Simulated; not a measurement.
```xyz
7
Lattice="16.5000 0.0000 0.0000 0.0000 15.5000 0.0000 0.0000 0.0000 2.6789" Properties=species:S:1:pos:R:3 pbc="T T T"
W      5.7659     7.7500     0.9773
W      7.0079     5.5987     1.7017
W      7.0079     9.9013     1.7017
W      8.2500     7.7500     0.0000
W      9.4921     5.5987     0.9772
W      9.4921     9.9013     0.9772
W     10.7341     7.7500     1.7016
```

The numbers are results of PBE (plane waves to 420 eV, PAW), not measurements. Mesh 1×1×22. No spin polarisation, so a magnetic state wasn't tested. Periodic along z alone, with about 11 Å of vacuum beside it. A model structure. It keeps the symmetry and period of its start, so it need not be a minimum against all distortions. Values not marked SOC lack spin–orbit coupling. Buckling under compression is shut out by symmetry and the short period.

**Question.** Say what this body is, and give its properties.

**Answer.** Bare W wire along [111], 7 atoms a period. An idealised model, cut from the bulk lattice.
```
Property                                                                                                               Value
--------------------------------------------------------------------  ------------------------------------------------------
largest distance between nuclei across the axis                                                                       4.97 Å
energy over the bulk W                                                                                        +1952 meV/atom
PBE gap                                                                                                 none (under 0.01 eV)
crossings of the Fermi level between Γ and the zone edge (49 points)  12, each for both spins (ideal conductance 12 × 2e²/h)
work function (PBE)                                                                                                  4.27 eV
axial stiffness dF/dε                                                                                                 136 nN
```
